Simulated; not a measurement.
# Dislocation cores: SiC (wurtzite, 2H), 1/3<11-20> screw dipole

Level of theory: PBE (plane waves to 420 eV, PAW).

Two lines of opposite Burgers vector (3.092 Å) along the third cell vector, in a periodic array with alternating signs; 192 atoms, 1 lattice period(s) along the line, lines started 15.223 Å apart from the isotropic elastic field, cell sheared by the plastic strain and held. Neutral cell; one period admits no reconstruction along the line. Start: cut on the prismatic plane, start 0.05 of the period. The relaxation kept the symmetry of its start, so a lower minimum of less symmetry isn't excluded. k-points: Γ-centred 1×1×7 mesh; occupations: Fermi-Dirac, 0.050 eV; spin polarisation not allowed. No spin-orbit coupling.

This is the lowest structure found from a few starts, not a proven ground state.

The energy over the perfect cell per length of line (core and elastic energy of this array) is 2.089 eV/Å, the distance between the nearest two lines after relaxation is 15.2 Å and the pressure of the held cell comes out as -0.21 GPa. The place of the lines against their start comes out as within 1.6 Å. The number of neighbours within 2.254 Å comes out as 4 for 192 atoms. The mean C-Si distance (least to greatest) is 1.901 Å (1.816 to 2.102). The Kohn-Sham gap of the cell on its k-mesh is 1.90 eV, the weight of the highest filled level on the atoms near the cores comes out as 0.33 and the weight of the lowest empty level on the atoms near the cores is 0.60.
